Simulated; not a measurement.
One thermal frame of Al3Sc (Cu3Au type, fully ordered), cell Sc8Al24, begun in the crystal structure [in the run: it stayed crystalline; mean temperature 772 K (target 800 K); density 2.91 g/cm³, volume +4 % from the start crystal's], 800 K, computed (plane waves, PAW) at several levels on the same positions and k-sampling (2x2x2 mesh shifted by half a step); no spin polarisation or spin-orbit coupling.

The frame comes from MD with PBE. The base level is PBE (cutoff 420 eV), whose static pressure on this k-sampling is -0.6 GPa. On the run's last frame a denser k-mesh moved the forces by 0.041 eV/Å rms, the static pressure by -0.03 GPa and the free energy by 8 meV/atom, which is about how far such values are converged. That check is the base level's. Differences between levels on one k-sampling err less than the absolute values. Cutoffs of the other levels: 500 eV for r2SCAN, the files' default (420 eV for most) otherwise. Volume per atom 17.97 Å³.

```json
[
 {"level": "PBE", "static pressure less the base's (GPa)": "0", "rms force change from the base (eV/Å)": "0", "cost": "(base)"},
 {"level": "r2SCAN", "static pressure less the base's (GPa)": "___", "rms force change from the base (eV/Å)": "0.04", "cost": "(not compared)"}
]
```

Problem. Fill in the missing entries.

Solution. 
- r2SCAN, static pressure less the base's (GPa): -1.3

The program is a quantum-chemistry and plane-wave code.
